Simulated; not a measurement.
Al (fcc), Σ5 (310) [001] symmetric tilt. One Si atom replaces one Al atom in a bicrystal of 28 atoms (one solute to 26 Å² of one boundary, a high coverage); atoms relaxed, cell held. Energies count from the site farthest from both boundaries, which lies only 4.3 Å away; negative means that the solute is drawn to the site. The cell is neutral. k-points: Γ-centred 5×8×2 mesh; occupations: Fermi-Dirac, 0.10 eV; spin polarisation not allowed. Scalar-relativistic, no spin-orbit coupling.

Sites tried, by distance from the nearest boundary plane (Å): 0.00, 0.00, 1.30, 1.79.

Question: Does Si segregate by PBE, and with what energy at each site?

Answer: 0.00 Å: -0.27 eV; 0.00 Å: 0.12 eV; 1.30 Å: -0.25 eV; 1.79 Å: -0.11 eV. The most favoured site tried binds it by 0.27 eV.
